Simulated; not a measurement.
Consider GaSe in the beta-GaS type structure (space group P6_3/mmc, No. 194; a = 3.769 Å, c = 15.960 Å; layered, stacked along the Cartesian z axis).

One thing is altered: the layers are restacked (one layer a cell, next layer shifted by a/√3 one way, start R3m; a/√3 is a third of the long diagonal of a hexagonal layer's cell, and shifts in brackets are in units of the in-plane vectors) and relaxed.

Levels (PAW): PBE-D3(BJ) (420 eV, no SOC); PBE+SOC (420 eV, with spin-orbit coupling).

The geometry is relaxed with PBE-D3(BJ).

| Quantity | Value |
|---|---|
| PBE-D3(BJ) band gap | 0.81 eV |
| PBE-D3(BJ) width of the top valence band | 2.31 eV |

Problem. Predict the band gap, electron mass, hole mass and width of the top valence band from PBE+SOC.

Solution. The band gap decreases by 0.022 eV (0.81 eV → 0.78 eV); the electron mass comes out as 0.090 mₑ along k, 0.12 mₑ across (at T); the hole mass comes out as 0.078 mₑ along k, 0.99 mₑ across (at T); the width of the top valence band stays essentially unchanged (2.31 eV against 2.29 eV).

Single points use the geometry relaxed with PBE-D3(BJ). Differences between runs with and without spin-orbit coupling are approximate. Masses are band curvatures over ±0.01 Å⁻¹ around the edge. Along k means along the line from Γ to the band edge. Whether these cells are dynamically stable was not tested.
